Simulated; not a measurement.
The parent structure is BAs in the zinc blende structure (space group F-43m, No. 216; a = 4.768 Å). Axes: x, y, z lie along the cube axes.

Calculations: unnamed code, PBEsol, PAW, cutoff 420 eV, no spin-orbit coupling.

Strains are applied to the cell and any free atomic positions relax.

One change was made to it. Results:

| quantity | base | after |
|---|---|---|
| band gap | 1.08 eV | 0.50 eV |
| valence-band top at Γ (three highest levels, from the VBM) | 0.00, 0.00, 0.00 eV | 0.00, -0.34, -0.34 eV |

Problem. Which of these changes matches the shifts?
(A) uniaxial strain ε_zz = −2.72 %
(B) uniaxial strain ε_yy = +2.08 %
(C) uniaxial strain ε_zz = +4.86 %
(D) uniaxial strain ε_xx = −3.52 %
(E) uniaxial strain ε_xx = +4.37 %

Solution. D, uniaxial strain ε_xx = −3.52 %. For comparison, the band gap in the other runs: uniaxial strain ε_xx = +4.37 % gives 0.81 eV; uniaxial strain ε_zz = +4.86 % gives 0.78 eV; uniaxial strain ε_yy = +2.08 % gives 0.95 eV; uniaxial strain ε_zz = −2.72 % gives 0.64 eV.

No phonon test of stability was made.
